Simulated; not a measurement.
AlN (P6_3mc), r2SCAN with spin-orbit coupling, rigid bands: Condition of this run: biaxial stress in the c plane of -9 GPa (compression positive) (the target of the relaxation). band gap 4.35 eV, N_c = 4.28e18 cm⁻³ and N_v = 4.15e19 cm⁻³ at 300 K, conductivity masses along x (a = (3.18, 0.00, 0.00) Å; b = (-1.59, 2.76, 0.00) Å; c = (0.00, 0.00, 4.91) Å) of 0.299 mₑ (electrons) and 2.91 mₑ (holes). Take k_BT = 0.02585 eV.

A film of it is 3 nm thick, with its normal along the direction named. Estimate the confinement energies in an infinite well.

ħ²π²/(2m t²) = 0.376 eV·nm²/(m/mₑ × t²) gives 140 meV for electrons and 14.4 meV for holes, so the gap would widen to about 4.50 eV. Finite barriers and nonparabolic bands lower this, and with several valleys or bands the heaviest mass along the normal sets the lowest level, not this average.

What thermal injection velocity √(2k_BT/πm) limits a ballistic channel along the direction named?

9.84e6 cm/s for electrons and 3.15e6 cm/s for holes, a ratio of √(m_h/m_e) = 3.12, for dilute carriers.

Find the intrinsic carrier density and the intrinsic Fermi level.

n_i = √(N_c N_v) exp(−E_g/2k_BT) = 1.33e19 × exp(−84.13) = 3.9e-18 cm⁻³. The level lies (k_BT/2) ln(N_v/N_c) = 29 meV from mid-gap (positive towards the conduction band). Each 0.1 eV added to the gap lowers n_i by a factor of 6.9.

Rigid, parabolic bands with the computed gap; masses take one relaxation time for all states. Geometry: cell and atoms relaxed with PBEsol.
